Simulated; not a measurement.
The parent structure is Bi in the A7 type structure (space group R-3m, No. 166; a = 4.521 Å, c = 12.028 Å (hexagonal axes); layered).

Structures relaxed with r2SCAN+rVV10, no SOC.

Base:

Simulated powder pattern, Mo Kα, λ = 0.71073 Å (kinematic, ideal powder, no thermal factors, no anomalous dispersion; the 10 strongest lines at most, above 2 %, up to 2θ = 40°):

| 2θ (°) | I/Imax (%) | hkl |
|---|---|---|
| 12.44 | 100 | (012) |
| 17.14 | 40 | (104) |
| 18.09 | 41 | (110) |
| 22.01 | 24 | (202) |
| 25.02 | 15 | (024) |
| 27.41 | 18 | (116) |
| 28.64 | 23 | (122) |
| 31.05 | 16 | (214) |
| 31.60 | 8.8 | (300) |
| 38.85 | 8.8 | (312) |

Now apply this change: As replaces 75.0 % of the Bi, ordered in a cell of 8 atoms (starting symmetry C2/m) and fully relaxed.

Starting cell:

```
CELL_PARAMETERS angstrom
     -2.01951    -3.49790     0.00000
     -6.05854     3.49790     0.00000
      2.01951     1.16597    -7.16472
ATOMIC_POSITIONS crystal
  Bi 0.82472 0.94157 0.64944
  As 0.07472 0.69157 0.14944
  As 0.32472 0.44157 0.64944
  As 0.57472 0.19157 0.14944
  As 0.42528 0.80843 0.85056
  As 0.67528 0.55843 0.35056
  Bi 0.92528 0.30843 0.85056
  As 0.17528 0.05843 0.35056
```

After the change:

Simulated powder pattern, Mo Kα, λ = 0.71073 Å (kinematic, ideal powder, no thermal factors, no anomalous dispersion; the 10 strongest lines at most, above 2 %, up to 2θ = 40°):

```csv
2θ (°),I/Imax (%),hkl
5.40,16,(200)
10.64,15,(110)
13.83,49,(202)
13.97,100,(3 1 -1)
18.67,37,(511)
18.91,18,(6 0 -2)
20.66,19,(020)
20.69,37,(1 1 -3)
24.95,21,(222)
28.15,14,(6 2 -2)
```

The indices refer to each structure's own conventional cell; one index is shown for lines that coincide. The space group is now C2/m (No. 12).

These are small ordered cells, not random alloys; other orderings at the same x differ. No phonon test of stability was made. All final runs are without spin polarisation.
